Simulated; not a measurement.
**Response to strain in Al2CdS4**

The parent structure is Al2CdS4 (space group I-4, No. 82).

```xyz
7
Lattice="-2.7606 2.7606 5.0769 2.7606 -2.7606 5.0769 2.7606 2.7606 -5.0769" Properties=species:S:1:pos:R:3 pbc="T T T"
Al     0.0000     0.0000     5.0769
Al     2.7606     0.0000     2.5384
Cd     0.0000     0.0000     0.0000
S      4.0189     1.4804     1.3813
S     -1.2583     1.2802     6.4582
S      1.4804     1.5024    -1.3813
S      1.2802     1.2583     3.6956
```

Cartesian axes are those of the cell as printed.

Strains are applied to the cell and any free atomic positions relax.

Computed with PBEsol (PAW; 420 eV plane waves; scalar-relativistic without spin-orbit coupling).

Notes on the quantities. energy relative to the base: free energy F.

```tsv
uniaxial strain ε_zz (%)	energy relative to the base (meV/atom)
0	0.0
0.75	?
1.5	0.9
2.25	2.0
3	3.5
```

Question: Fit ΔE = Aε² + Bε³ (ε in %) to the rows shown and predict the withheld row.

Answer: Least squares on the printed values gives A = 0.412 and B = -0.0078 meV/atom (largest residual 0.0 meV/atom); this predicts 0.2 meV/atom, and the run gives 0.2 meV/atom, in agreement.

Stability against distortions was not tested.
